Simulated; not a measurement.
Start of a relaxation of (Al,Mg,Si)N alloy cell Al6MgN8Si (wurtzite start), prepared with a machine-learned potential:

```
CELL_PARAMETERS angstrom
      1.56900    -8.15179    -5.03008
     -1.56850     8.15165    -5.02970
      7.84195     2.71701     5.02953
ATOMIC_POSITIONS crystal
  Mg 0.58994 0.25422 0.33404
  Si 0.33198 0.37287 0.20473
  Al 0.83286 0.87439 0.20670
  Al 0.33304 0.87835 0.71412
  Al 0.58347 0.49825 0.58264
  Si 0.08834 0.00511 0.58790
  Al 0.33283 0.62169 0.45554
  Al 0.83381 0.12396 0.45934
  Mg 0.08138 0.74880 0.33165
  Al 0.58497 0.99980 0.08640
  Al 0.32954 0.12414 0.95432
  Al 0.58398 0.75260 0.83502
  Al 0.08027 0.24679 0.83215
  Al 0.83170 0.37368 0.70946
  Al 0.08732 0.50103 0.08520
  Al 0.83255 0.62732 0.95766
  Al 0.16345 0.99588 0.16375
  Al 0.92004 0.12707 0.04489
  Al 0.42298 0.62676 0.04605
  Al 0.91688 0.62467 0.54445
  Al 0.17005 0.25223 0.41715
  Al 0.66502 0.74912 0.41474
  Al 0.91798 0.37130 0.28981
  Si 0.41285 0.86994 0.29069
  Al 0.66385 0.50118 0.16486
  Al 0.16496 0.75144 0.91536
  Si 0.91509 0.87570 0.79231
  Mg 0.16478 0.50042 0.66589
  Al 0.66306 0.99934 0.66203
  Al 0.41560 0.12301 0.54058
  Mg 0.66815 0.25050 0.91812
  Al 0.42015 0.38024 0.79310
  N  0.37777 0.03261 0.32599
  N  0.15794 0.19380 0.20864
  N  0.64797 0.69181 0.21545
  N  0.14147 0.69921 0.71304
  N  0.39414 0.31121 0.58182
  N  0.90185 0.82880 0.59498
  N  0.14696 0.43083 0.44578
  N  0.63026 0.92690 0.44677
  N  0.87581 0.54465 0.33331
  N  0.39272 0.81078 0.09458
  N  0.12702 0.93347 0.94710
  N  0.40935 0.56804 0.84736
  N  0.89376 0.04795 0.83122
  N  0.63726 0.17605 0.69221
  N  0.91303 0.31417 0.09069
  N  0.64226 0.44837 0.95989
  N  0.45546 0.31378 0.15294
  N  0.23296 0.43018 0.04836
  N  0.72987 0.93732 0.04189
  N  0.22531 0.95133 0.55908
  N  0.47202 0.54896 0.40312
  N  0.98414 0.05503 0.42752
  N  0.24815 0.68934 0.29004
  N  0.73920 0.17687 0.29045
  N  0.96876 0.81680 0.15380
  N  0.46330 0.04856 0.92435
  N  0.21759 0.17827 0.78050
  N  0.47620 0.80938 0.66447
  N  0.96247 0.29192 0.66860
  N  0.73619 0.45016 0.55850
  N  0.98085 0.56355 0.92173
  N  0.73509 0.69813 0.78517
```

These are PBE (plane waves to 420 eV, PAW) values and carry that method's errors. No spin–orbit coupling. Its k-point mesh 3×3×3, Fermi–Dirac width 0.01 eV.

Held fixed: nothing of the cell; free forces relaxed under 0.03 eV/Å.

**Question.** What does it relax into, and how much energy is released?

**Answer.** The energy falls by 0.076 eV, and the end has space group P1.

```
CELL_PARAMETERS angstrom
      1.57590    -8.17234    -5.02662
     -1.57028     8.17131    -5.02320
      7.83054     2.71828     5.02081
ATOMIC_POSITIONS crystal
  Mg 0.59244 0.25537 0.33342
  Si 0.33231 0.37279 0.20459
  Al 0.83297 0.87409 0.20657
  Al 0.33248 0.87898 0.71515
  Al 0.58516 0.49791 0.58106
  Si 0.08792 0.00527 0.58747
  Al 0.33278 0.62214 0.45631
  Al 0.83499 0.12576 0.46112
  Mg 0.08279 0.75111 0.33176
  Al 0.58661 0.00214 0.08785
  Al 0.32947 0.12412 0.95392
  Al 0.58373 0.75345 0.83490
  Al 0.08179 0.24774 0.83173
  Al 0.83089 0.37278 0.70928
  Al 0.08629 0.50026 0.08542
  Al 0.83275 0.62684 0.95757
  Al 0.16362 0.99577 0.16341
  Al 0.91984 0.12732 0.04538
  Al 0.42301 0.62661 0.04545
  Al 0.91752 0.62206 0.54323
  Al 0.17245 0.25512 0.41908
  Al 0.66414 0.74986 0.41334
  Al 0.91862 0.37111 0.29055
  Si 0.41252 0.86944 0.29034
  Al 0.66557 0.50158 0.16451
  Al 0.16416 0.75038 0.91443
  Si 0.91492 0.87624 0.79155
  Mg 0.16647 0.50158 0.66660
  Al 0.66269 0.00029 0.66257
  Al 0.41587 0.12365 0.54141
  Mg 0.66858 0.25194 0.91847
  Al 0.42109 0.38124 0.79300
  N  0.37839 0.03266 0.32575
  N  0.15793 0.19313 0.20940
  N  0.64807 0.69009 0.21433
  N  0.14079 0.69666 0.71186
  N  0.39597 0.31211 0.58269
  N  0.90138 0.82853 0.59408
  N  0.14591 0.43138 0.44716
  N  0.62885 0.92680 0.44669
  N  0.87635 0.54327 0.33200
  N  0.39229 0.81022 0.09463
  N  0.12599 0.93238 0.94637
  N  0.40799 0.56699 0.84593
  N  0.89319 0.04790 0.83107
  N  0.63657 0.17654 0.69384
  N  0.91049 0.31320 0.09074
  N  0.64176 0.44715 0.95924
  N  0.45555 0.31307 0.15290
  N  0.23210 0.42948 0.04798
  N  0.72861 0.93752 0.04311
  N  0.22449 0.95031 0.55875
  N  0.47239 0.54852 0.40321
  N  0.98540 0.05636 0.42784
  N  0.24642 0.68856 0.29054
  N  0.73979 0.17744 0.29225
  N  0.96765 0.81575 0.15372
  N  0.46515 0.05032 0.92548
  N  0.21830 0.17850 0.78009
  N  0.47392 0.80949 0.66492
  N  0.96383 0.29487 0.67003
  N  0.73605 0.44775 0.55744
  N  0.97889 0.56108 0.92094
  N  0.73307 0.69701 0.78356
```
